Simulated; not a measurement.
Results of RPBE (PAW) for cubic perovskite BaLiF3.

Run with plane-wave cutoff 520 eV, scalar-relativistic PAW data made under PBE.

Computed at the level's own relaxed cell.

Estimate the equilibrium volume per atom and lattice parameter a that the calculation returns.


- equilibrium volume per atom: 13.98 Å³/atom
- lattice parameter a: 4.120 Å

Note: the relaxation could not lower the start's symmetry, so the cell can be a saddle point above a distorted one.

Spin–orbit coupling is not included.

Computed values are for the static lattice.

Computing time: about 60 core-seconds (a rough figure).
